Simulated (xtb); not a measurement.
xtb 6.7.1, GFN2-xTB: O=C=N[Si](N=C=O)(N=C=O)N=C=[OH+], charge +1, multiplicity 1, 14 atoms. The geometry is a generated start, not checked to be a minimum at this level.

```json
{
  "method": "GFN2-xTB",
  "--acc": "1 (default)",
  "--etemp (K)": "300 (default)",
  "detailed input (--input)": "none: ANC optimiser, Lindh (1995) Hessian, microcycle=20, maxdispl=1.0, hlow=0.01 (default)",
  "basis_functions": "59",
  "valence_electrons": "64"
}
```

```xyz
14

O      4.0398    -0.6563     0.0524
C      2.9171    -0.4569     0.0191
N      1.7529    -0.1774    -0.0807
Si     0.0985    -0.2951     0.2306
N     -0.4344     0.3941     1.6750
C     -0.6537     0.4756     2.8532
O     -0.8928     0.6224     3.9584
N     -0.6885    -1.6826    -0.3200
C     -0.9751    -2.8499    -0.2907
O     -1.3015    -3.9419    -0.3366
N     -0.5584     0.9042    -0.9652
C     -0.7753     1.8384    -1.6015
O     -0.9584     2.8728    -2.2207
H     -1.5702     2.9526    -2.9731
```

Charge 1 and multiplicity 1 are set for this test and not shown to be the ground state.

The structure is relaxed from this start with --opt LEVEL for the levels crude, sloppy, loose, lax, normal, tight, vtight, extreme, once each. Up to the end of the extreme run atoms move by at most 0.17 Å along an axis.

Problem. Which level is enough to come within 1 meV of the tightest end point?

Solution. lax: 12 cycles against 38, ending 0.66 meV above.

```tsv
level	cycles	energy above the extreme run (meV)	gradient norm (eV/Å)
crude	1	6.0	0.19
sloppy	1	6.0	0.19
loose	1	6.0	0.19
lax	12	0.66	0.12
normal	15	0.081	0.039
tight	17	0.028	0.018
vtight	32	under 0.01	0.0046
extreme	38	—	0.0018
```
